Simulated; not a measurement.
Take CrCuO2 (space group R-3m, No. 166; a = 3.0127 Å, c = 17.1117 Å (hexagonal axes); ferromagnetic) as the base.

Calculations: DFT with PBE, PAW potentials and a 420 eV plane-wave cutoff, spin-orbit coupling left out.

One change was made to it. Results:

The shortest interatomic distance hardly moves (from 185.6 pm in the base to 185.5 pm); the width of the top valence band is nearly the same (from 1.69 eV in the base to 1.70 eV); the band gap remains 1.08 eV.

**Question.** What was done to the base?
A) pressure 5 GPa
B) pressure 7.5 GPa
C) pressure 10 GPa
D) pressure 0.3 GPa

**Answer.** D, pressure 0.3 GPa. For comparison, the shortest interatomic distance in the other runs: pressure 10 GPa gives 183.1 pm; pressure 7.5 GPa gives 183.6 pm; pressure 5 GPa gives 184.2 pm.

Load acts through the strain it causes; cell and atoms are relaxed under it. No phonon test of stability was made. No other phases were tried under pressure. No Hubbard U is applied and the magnetic state is the run's own (CrCuO2 ferromagnetic); small cells can't hold the antiferromagnetic order that many such compounds have, so gaps and moments can be off. Where the two band edges lie in opposite spin channels, the gap is a spin-flip gap.
